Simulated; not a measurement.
```yaml
crystal:
  lattice:
    - [3.19521, 0.00000, 0.00000]
    - [-1.59760, 2.76713, 0.00000]
    - [0.00000, 0.00000, 28.61064]
  atoms:
    - { symbol: Mg, position: [0.00000, 0.00000, 0.00044] }
    - { symbol: Mg, position: [0.33333, 0.66667, 0.09142] }
    - { symbol: Mg, position: [0.00000, 0.00000, 0.18208] }
    - { symbol: Mg, position: [0.33333, 0.66667, 0.27286] }
    - { symbol: Mg, position: [0.00000, 0.00000, 0.36368] }
    - { symbol: Mg, position: [0.33333, 0.66667, 0.45450] }
    - { symbol: Mg, position: [0.00000, 0.00000, 0.54532] }
    - { symbol: Mg, position: [0.33333, 0.66667, 0.63610] }
    - { symbol: Mg, position: [0.00000, 0.00000, 0.72676] }
    - { symbol: Mg, position: [0.33333, 0.66667, 0.81774] }
    - { symbol: Mg, position: [0.66667, 0.33333, 0.90909] }
```

The numbers are results of PBE (plane waves to 420 eV, PAW), not measurements. Scalar-relativistic, without spin–orbit coupling. Its k-point mesh 27×27×4, Fermi–Dirac width 0.1 eV.

Question: This stack holds a planar fault. Which, and at what energy?

Answer: 1 × E fault in 2H of Mg, layers chhhhhhhhcc; about 50 mJ/m² each.
